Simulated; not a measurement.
Cell and atoms of liquid or glassy (it is in mid-quench) Ta14Zr6O47: The frame is taken from the quench, at a set temperature of 1885 K (mean kinetic temperature of the ramp that ends there 2068 K), run with the CHGNet potential and a short-range wall. O atoms were pushed apart under 1.9 Å during the dynamics, to hinder bonds among them. The volume is set by the preparation, not predicted. It is a model cell: composition and starting density were chosen by hand, and all elements were melted together. The stretch lasted under a few ps.

```xyz
67
Lattice="9.5626 0.0000 0.0000 0.0000 9.5626 0.0000 0.0000 0.0000 9.5626" Properties=species:S:1:pos:R:3 pbc="T T T"
Ta     5.7610     3.5165     6.5128
Ta     4.2179     4.3560     9.0736
Ta     3.7008     0.3356     8.4223
Ta     5.7597     8.8400     4.1465
Ta     6.9227     1.9353     1.4246
Ta     4.4964     4.3239     3.2065
Ta     0.9559     8.8499     6.6851
Ta     2.5394     1.5141     1.6183
Ta     7.7710     6.8007     6.0484
Ta     0.0930     0.0590     0.3663
Ta     4.4700     7.4781     0.9494
Ta     0.5791     4.4796     4.7575
Ta     2.4580     2.1759     5.2962
Ta     7.1650     0.2849     7.6438
Zr     8.8741     0.6387     3.9058
Zr     3.2465     6.3339     5.4915
Zr     8.6671     6.8942     2.6589
Zr     9.5015     2.9969     8.3896
Zr     1.9705     6.4992     8.6259
Zr     7.9018     6.3372     9.0599
O      9.0688     4.7543     8.7447
O      5.8707     0.7613     3.0010
O      9.0592     6.9894     7.4531
O      8.4114     2.3117     2.8029
O      0.1936     7.0275     0.4968
O      9.1261     0.8755     7.4901
O      0.7668     5.6282     3.1404
O      1.4765     5.3845     5.9677
O      6.0145     6.9089     9.4703
O      9.2875     7.9153     5.1282
O      6.5459     0.8263     9.3960
O      0.8753     2.6268     4.0918
O      2.5096     7.0128     0.8776
O      8.4333     5.0042     4.9688
O      4.6091     5.9008     3.9829
O      7.2591     2.4886     6.9014
O      3.2175     3.9503     4.5758
O      3.7936     2.1752     9.3650
O      7.6049     5.6178     1.5908
O      1.1328     0.4817     5.2377
O      5.6787     3.2871     1.2892
O      4.6652     5.4376     0.9919
O      1.1257     0.2713     2.2668
O      3.6055     0.0437     0.9324
O      1.0978     3.0375     6.4879
O      4.1207     5.3198     7.2017
O      2.2140     7.4690     6.6212
O      8.0012     8.8093     9.2165
O      8.5514     9.1405     2.0560
O      6.9402     7.3208     4.4156
O      7.1451     0.3052     5.3111
O      2.4456     4.6344     8.6798
O      4.3215     8.0299     5.2384
O      4.2298     2.5137     6.1337
O      4.0052     7.8799     8.3503
O      6.8027     8.1174     7.0653
O      3.0769     1.3363     3.3371
O      6.6628     5.7102     6.8920
O      1.4374     8.9428     8.7055
O      3.1097     3.6214     1.8785
O      2.5079     0.8283     6.9454
O      4.9924     7.7510     2.7003
O      5.9068     3.8955     8.2497
O      8.6879     1.9462     0.4719
O      1.2378     1.8515     0.0336
O      5.7905     3.5498     4.1789
O      5.1970     0.4267     7.1718
```

All values below come from PBE, scalar-relativistic without spin-orbit coupling (plane waves to 420 eV, PAW). Sampling: the zone centre alone; Fermi-Dirac width 0.1 eV; no spin polarisation.

Q: What static pressure (without the ions' kinetic part) does the frame have on this sampling and cutoff?

A: -0.62 GPa

Q: List the forces that the calculation returns.

A: 
```json
[
 {"atom": "Ta1", "Fx": "1.49", "Fy": "0.65", "Fz": "-4.72"},
 {"atom": "Ta2", "Fx": "1.19", "Fy": "-3.45", "Fz": "3.00"},
 {"atom": "Ta3", "Fx": "2.02", "Fy": "0.27", "Fz": "-2.09"},
 {"atom": "Ta4", "Fx": "-1.93", "Fy": "-0.50", "Fz": "2.69"},
 {"atom": "Ta5", "Fx": "-0.91", "Fy": "-1.31", "Fz": "2.39"},
 {"atom": "Ta6", "Fx": "-0.62", "Fy": "-2.98", "Fz": "-4.39"},
 {"atom": "Ta7", "Fx": "-2.37", "Fy": "1.87", "Fz": "-0.85"},
 {"atom": "Ta8", "Fx": "1.45", "Fy": "2.82", "Fz": "-0.26"},
 {"atom": "Ta9", "Fx": "1.71", "Fy": "0.37", "Fz": "-1.36"},
 {"atom": "Ta10", "Fx": "-1.75", "Fy": "-0.04", "Fz": "1.50"},
 {"atom": "Ta11", "Fx": "-0.71", "Fy": "-1.25", "Fz": "-2.95"},
 {"atom": "Ta12", "Fx": "-0.89", "Fy": "-1.56", "Fz": "-5.12"},
 {"atom": "Ta13", "Fx": "-1.29", "Fy": "-1.38", "Fz": "-0.13"},
 {"atom": "Ta14", "Fx": "-0.69", "Fy": "0.81", "Fz": "-0.50"},
 {"atom": "Zr15", "Fx": "0.94", "Fy": "2.13", "Fz": "-1.13"},
 {"atom": "Zr16", "Fx": "4.06", "Fy": "-3.53", "Fz": "-0.57"},
 {"atom": "Zr17", "Fx": "1.33", "Fy": "-3.07", "Fz": "-2.03"},
 {"atom": "Zr18", "Fx": "1.48", "Fy": "-2.92", "Fz": "-1.43"},
 {"atom": "Zr19", "Fx": "-1.92", "Fy": "2.58", "Fz": "2.00"},
 {"atom": "Zr20", "Fx": "-0.54", "Fy": "1.78", "Fz": "2.80"},
 {"atom": "O21", "Fx": "-0.08", "Fy": "-0.46", "Fz": "0.00"},
 {"atom": "O22", "Fx": "1.27", "Fy": "0.60", "Fz": "-1.97"},
 {"atom": "O23", "Fx": "2.66", "Fy": "0.94", "Fz": "0.12"},
 {"atom": "O24", "Fx": "-2.49", "Fy": "-2.17", "Fz": "0.58"},
 {"atom": "O25", "Fx": "-1.91", "Fy": "0.61", "Fz": "0.43"},
 {"atom": "O26", "Fx": "0.17", "Fy": "-1.59", "Fz": "0.14"},
 {"atom": "O27", "Fx": "-0.99", "Fy": "0.42", "Fz": "1.28"},
 {"atom": "O28", "Fx": "1.39", "Fy": "2.18", "Fz": "2.01"},
 {"atom": "O29", "Fx": "-0.30", "Fy": "1.76", "Fz": "0.76"},
 {"atom": "O30", "Fx": "1.46", "Fy": "1.61", "Fz": "-0.05"},
 {"atom": "O31", "Fx": "-2.31", "Fy": "2.51", "Fz": "1.30"},
 {"atom": "O32", "Fx": "0.32", "Fy": "0.50", "Fz": "0.11"},
 {"atom": "O33", "Fx": "3.06", "Fy": "-0.24", "Fz": "-0.27"},
 {"atom": "O34", "Fx": "-1.82", "Fy": "1.09", "Fz": "1.10"},
 {"atom": "O35", "Fx": "-0.64", "Fy": "2.28", "Fz": "0.83"},
 {"atom": "O36", "Fx": "0.13", "Fy": "-0.70", "Fz": "-0.23"},
 {"atom": "O37", "Fx": "-2.59", "Fy": "-0.02", "Fz": "0.53"},
 {"atom": "O38", "Fx": "0.19", "Fy": "0.22", "Fz": "-1.42"},
 {"atom": "O39", "Fx": "1.73", "Fy": "2.48", "Fz": "1.01"},
 {"atom": "O40", "Fx": "-0.83", "Fy": "-0.24", "Fz": "-1.81"},
 {"atom": "O41", "Fx": "1.53", "Fy": "-0.89", "Fz": "0.57"},
 {"atom": "O42", "Fx": "-1.37", "Fy": "0.58", "Fz": "0.59"},
 {"atom": "O43", "Fx": "0.05", "Fy": "0.91", "Fz": "-2.49"},
 {"atom": "O44", "Fx": "0.76", "Fy": "-1.46", "Fz": "-0.87"},
 {"atom": "O45", "Fx": "0.43", "Fy": "-0.29", "Fz": "0.28"},
 {"atom": "O46", "Fx": "0.09", "Fy": "0.09", "Fz": "-1.01"},
 {"atom": "O47", "Fx": "-1.76", "Fy": "2.78", "Fz": "2.09"},
 {"atom": "O48", "Fx": "2.50", "Fy": "-0.91", "Fz": "-0.97"},
 {"atom": "O49", "Fx": "-1.62", "Fy": "-1.54", "Fz": "2.25"},
 {"atom": "O50", "Fx": "0.14", "Fy": "0.58", "Fz": "-3.30"},
 {"atom": "O51", "Fx": "1.03", "Fy": "0.06", "Fz": "-1.80"},
 {"atom": "O52", "Fx": "-2.68", "Fy": "-0.78", "Fz": "0.84"},
 {"atom": "O53", "Fx": "0.99", "Fy": "2.29", "Fz": "-1.06"},
 {"atom": "O54", "Fx": "0.39", "Fy": "-0.07", "Fz": "0.92"},
 {"atom": "O55", "Fx": "-1.58", "Fy": "1.82", "Fz": "2.13"},
 {"atom": "O56", "Fx": "0.33", "Fy": "-0.06", "Fz": "0.11"},
 {"atom": "O57", "Fx": "0.93", "Fy": "0.78", "Fz": "3.85"},
 {"atom": "O58", "Fx": "-1.03", "Fy": "-3.69", "Fz": "0.66"},
 {"atom": "O59", "Fx": "0.70", "Fy": "-0.85", "Fz": "-1.10"},
 {"atom": "O60", "Fx": "-0.53", "Fy": "-1.97", "Fz": "-0.21"},
 {"atom": "O61", "Fx": "0.41", "Fy": "-1.21", "Fz": "0.91"},
 {"atom": "O62", "Fx": "0.70", "Fy": "1.37", "Fz": "-1.21"},
 {"atom": "O63", "Fx": "-0.83", "Fy": "0.28", "Fz": "3.81"},
 {"atom": "O64", "Fx": "-2.09", "Fy": "-0.04", "Fz": "-0.99"},
 {"atom": "O65", "Fx": "1.50", "Fy": "-0.87", "Fz": "-0.03"},
 {"atom": "O66", "Fx": "1.53", "Fy": "-0.76", "Fz": "2.32"},
 {"atom": "O67", "Fx": "-0.98", "Fy": "0.78", "Fz": "2.42"}
]
```
(forces in eV/Å)
